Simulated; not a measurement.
Start from SnTe in the rock salt structure (space group Fm-3m, No. 225; a = 6.3712 Å). Axes: x, y, z lie along the cube axes.

The values are results of r2SCAN (PAW; 500 eV plane waves; no SOC), earlier PAW set, not measurements.

A first run, uniaxial strain ε_zz = +2.01 %, gives secant values C11 ≈ 110 GPa and C12 ≈ 3.3 GPa from its stress. A second run applies uniaxial stress, 3 GPa tension along x.

**Question.** What does linear elasticity predict for Young's modulus in the second run, and does the run itself give a higher or a lower value?

**Answer.** Linear elasticity: (C11 − C12)(C11 + 2 C12)/(C11 + C12) = 110 GPa. The run gives a slightly lower value: 3 GPa stretches the cube edge along x from 6.3712 to 6.5529 Å, a little more than linear elasticity predicts. The difference comes mainly from nonlinear terms at these strains.

Beyond what the load breaks, stability against distortions was not tested.
